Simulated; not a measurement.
Time series of an NVE run of Al (fcc), cell Al32, with the crystal as the starting point, held near 4 GPa [in the run: it stayed crystalline; density 2.86 g/cm³, volume -6 % from the start crystal's]. The numbers are results of r2SCAN (plane waves, PAW), not measurements. Free energies are counted from the first row's. On the run's last frame a denser k-mesh moved the forces by 0.062 eV/Å rms, the static pressure by -0.58 GPa and the free energy by -63 meV/atom, which is about how far such values are converged.

```csv
t (fs),F − F0 (eV),E_kin (eV),P (GPa)
0.0,0.000,1.130,3.97
98.0,-0.164,1.294,3.84
196.0,-0.062,1.192,3.91
294.0,-0.127,1.257,3.89
392.0,-0.142,1.272,3.87
490.0,-0.136,1.266,3.85
588.0,-0.199,1.329,3.81
686.0,-0.199,1.328,3.84
784.0,-0.128,1.258,3.86
882.0,-0.131,1.260,3.84
980.0,-0.012,1.142,3.95
1078.0,-0.016,1.146,3.96
1176.0,0.089,1.042,4.03
1274.0,0.009,1.120,3.98
1372.0,-0.028,1.158,3.96
1470.0,0.100,1.030,4.06
1568.0,-0.051,1.181,3.92
1666.0,-0.159,1.289,3.81
1764.0,-0.140,1.269,3.84
1862.0,-0.116,1.246,3.83
1960.0,-0.091,1.221,3.87
2058.0,0.091,1.040,4.00
2156.0,0.093,1.038,4.01
2254.0,-0.115,1.244,3.84
2352.0,-0.275,1.404,3.73
2450.0,-0.004,1.134,3.89
2548.0,0.108,1.022,4.05
2646.0,-0.096,1.225,3.87
2744.0,-0.064,1.194,3.88
2842.0,-0.015,1.144,3.94
2940.0,0.021,1.109,3.95
3038.0,-0.046,1.176,3.92
```

Estimate the mean temperature and pressure of the run and judge its energy conservation.

With 3N − 3 = 93 degrees of freedom, T = 2⟨E_kin⟩/((3N − 3)k_B) = 292 K over all steps; mean pressure 3.92 ± 0.01 GPa; F + E_kin drifts by 0.00 meV/atom per ps, negligible against the kinetic energy.
